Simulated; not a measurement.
Cell of (GaAs)6/(InAs)6 zinc blende (001) superlattice on InAs +2.0%, with its geometry taken from a PBE run:

```yaml
crystal:
  lattice:
    - [4.46530, 0.00000, 0.00000]
    - [0.00000, 4.46530, 0.00000]
    - [0.00000, 0.00000, 33.81234]
  atoms:
    - { symbol: Ga, position: [0.00000, 0.00000, 0.00145] }
    - { symbol: As, position: [0.50000, 0.00000, 0.04016] }
    - { symbol: Ga, position: [0.50000, 0.50000, 0.07878] }
    - { symbol: As, position: [0.00000, 0.50000, 0.11746] }
    - { symbol: Ga, position: [0.00000, 0.00000, 0.15609] }
    - { symbol: As, position: [0.50000, 0.00000, 0.19473] }
    - { symbol: Ga, position: [0.50000, 0.50000, 0.23338] }
    - { symbol: As, position: [0.00000, 0.50000, 0.27201] }
    - { symbol: Ga, position: [0.00000, 0.00000, 0.31069] }
    - { symbol: As, position: [0.50000, 0.00000, 0.34931] }
    - { symbol: Ga, position: [0.50000, 0.50000, 0.38801] }
    - { symbol: As, position: [0.00000, 0.50000, 0.42640] }
    - { symbol: In, position: [0.00000, 0.00000, 0.47121] }
    - { symbol: As, position: [0.50000, 0.00000, 0.51588] }
    - { symbol: In, position: [0.50000, 0.50000, 0.56058] }
    - { symbol: As, position: [0.00000, 0.50000, 0.60529] }
    - { symbol: In, position: [0.00000, 0.00000, 0.65001] }
    - { symbol: As, position: [0.50000, 0.00000, 0.69473] }
    - { symbol: In, position: [0.50000, 0.50000, 0.73946] }
    - { symbol: As, position: [0.00000, 0.50000, 0.78418] }
    - { symbol: In, position: [0.00000, 0.00000, 0.82889] }
    - { symbol: As, position: [0.50000, 0.00000, 0.87359] }
    - { symbol: In, position: [0.50000, 0.50000, 0.91825] }
    - { symbol: As, position: [0.00000, 0.50000, 0.96307] }
```

Calculation: HSE06 with spin-orbit coupling (plane waves to 420 eV, PAW).  Its k-point mesh 4×4×1, Fermi–Dirac width 0.01 eV. HSE06 ran on meshes of its own (4×4×1); its edges and gaps are taken over the mesh and over extra points off it, mostly where PBE has its edges.

Q: Give the plane-averaged electrostatic potential energy of an electron along the normal (the smooth PAW potential), about its mean over the cell.

A: 
| z (Å) | V (eV) |
|---|---|
| 0.000 | 0.11 |
| 0.564 | -0.39 |
| 1.127 | 1.18 |
| 1.691 | 0.77 |
| 2.254 | -0.22 |
| 2.818 | 0.08 |
| 3.381 | -0.29 |
| 3.945 | 1.60 |
| 4.508 | -0.13 |
| 5.072 | 0.06 |
| 5.776 | -0.38 |
| 6.340 | 1.13 |
| 6.903 | 0.84 |
| 7.467 | -0.24 |
| 8.030 | 0.09 |
| 8.594 | -0.33 |
| 9.158 | 1.59 |
| 9.721 | -0.07 |
| 10.285 | 0.05 |
| 10.848 | -0.09 |
| 11.412 | 0.47 |
| 11.975 | 1.38 |
| 12.539 | -0.45 |
| 13.102 | 0.11 |
| 13.666 | -0.43 |
| 14.229 | 1.40 |
| 14.793 | 0.90 |
| 15.356 | -0.86 |
| 15.920 | -2.18 |
| 16.484 | -0.92 |
| 17.188 | 1.42 |
| 17.751 | 1.23 |
| 18.315 | -0.66 |
| 18.879 | -2.15 |
| 19.442 | -1.12 |
| 20.006 | 0.67 |
| 20.569 | 1.81 |
| 21.133 | -0.07 |
| 21.696 | -1.80 |
| 22.260 | -1.80 |
| 22.823 | -0.07 |
| 23.387 | 1.81 |
| 23.950 | 0.67 |
| 24.514 | -1.12 |
| 25.077 | -2.15 |
| 25.641 | -0.66 |
| 26.205 | 1.23 |
| 26.768 | 1.43 |
| 27.332 | -0.51 |
| 27.895 | -2.09 |
| 28.600 | -0.85 |
| 29.163 | 0.99 |
| 29.727 | 1.62 |
| 30.290 | -0.34 |
| 30.854 | -1.99 |
| 31.417 | -1.55 |
| 31.981 | 0.16 |
| 32.544 | 1.74 |
| 33.108 | -0.14 |
| 33.671 | 0.07 |
